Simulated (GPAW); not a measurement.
Short convergence ladders for LiH (Fm-3m, 2 atoms in the cell)

```xyz
2
Lattice="0.0000 2.0502 2.0502 2.0502 0.0000 2.0502 2.0502 2.0502 0.0000" Properties=species:S:1:pos:R:3 pbc="T T T"
Li     0.0000     0.0000     0.0000
H      2.0502     2.0502     2.0502
```

Base method: PBE, GPAW PAW datasets PBE (gpaw-data 1.0.1) (plane waves; GPAW).

Base settings: mode = pw; ecut = 800 eV; xc = PBE; kpts = 10 10 10; mesh shift (steps) = 0 0 0; occupations.name = fermi-dirac; occupations.width = 0.05 eV; nbands = -8; convergence.density = 1e-05 e/electron; convergence.bands = -6.

The count of work is k-points × plane waves × bands × iterations; it is no time. Core times come from one kind of shared machine, to one figure; runs under 30 s give none.

**Zone-centre phonons against the mesh**

In this ladder: occupations.width = 0 eV; symmetry.symmorphic = default; symmetry.tolerance = default; symmetry.point_group = false; displacement = 0.02 Å.

Frequencies are those of the unrelaxed cell, without the LO-TO term of polar crystals.

Only quantities that move along the ladder and can be compared are tabulated.

| kpts | highest zone-centre frequency (cm⁻¹) |
|---|---|
| 4 4 4 | 498.4 |
| 5 5 5 | 535.7 |
| 6 6 6 | 531.1 |
| 7 7 7 | 534.0 |

Coarsest kpts that holds the highest zone-centre frequency within 10 cm⁻¹ of the last step, with all finer ones: 5 5 5; the step before is off by 36 cm⁻¹.

**The force threshold of a relaxation**

On LiH (I4mm, 2 atoms in the cell): one atom moved by 0.15 angstrom.

In this ladder: optimizer = BFGS.

The mesh stays at the base's, so the ladder's end is converged at best in this setting alone.

Only quantities that move along the ladder and can be compared are tabulated.

| fmax | free energy less the last step's (meV/atom) | largest force left (eV/Å) | relaxation steps |
|---|---|---|---|
| 0.2 eV/Å | 5.65 | 0.1635 | 0 |
| 0.1 eV/Å | 0.24 | 0.0299 | 2 |
| 0.05 eV/Å | 0.24 | 0.0299 | 2 |
| 0.02 eV/Å | 0.01 | 0.0052 | 3 |
| 0.005 eV/Å | 0.00 | 0.0001 | 4 |
| 0.001 eV/Å | 0.00 | 0.0001 | 4 |

Coarsest fmax that holds the largest force left within 0.02 eV/Å of the last step, with all finer ones: 0.02 eV/Å; the step before is off by 0.030 eV/Å.

Coarsest fmax that holds the free energy within 0.2 meV/atom of the last step, with all finer ones: 0.02 eV/Å; the step before is off by 0.24 meV/atom.

Two neighbours can agree and both be off: 0.1 eV/Å and 0.05 eV/Å differ by 0.00 meV/atom in the free energy, yet lie about 0.24 meV/atom from the last step.

**The size of the supercell around a displaced atom**

On LiH (Fm-3m, 4 atoms in the cell), and larger cells.

Steps: 2 x 1 x 1 supercell, one H atom moved by 0.02 angstrom along z; 2 x 2 x 1 supercell, one H atom moved by 0.02 angstrom along z; and so on, with the mesh thinned in proportion.

Only quantities that move along the ladder and can be compared are tabulated.

| atoms | largest change of a force by the displacement (eV/Å) | count of work / last | core time / last (rough) |
|---|---|---|---|
| 4 | 0.0362 | 2.2 | 0.9 |
| 8 | 0.0484 | 2.2 | 1 |
| 16 | 0.0483 | 1.0 | 1 |

Smallest size that holds the largest change of a force by the displacement within 0.001 eV/Å of the last step, with all finer ones: 8; the step before is off by 0.012 eV/Å.

On the base run: the starting cell has typed, rounded lattice constants, without a prior relaxation at this level. Its lattice was rescaled by up to half a per cent.
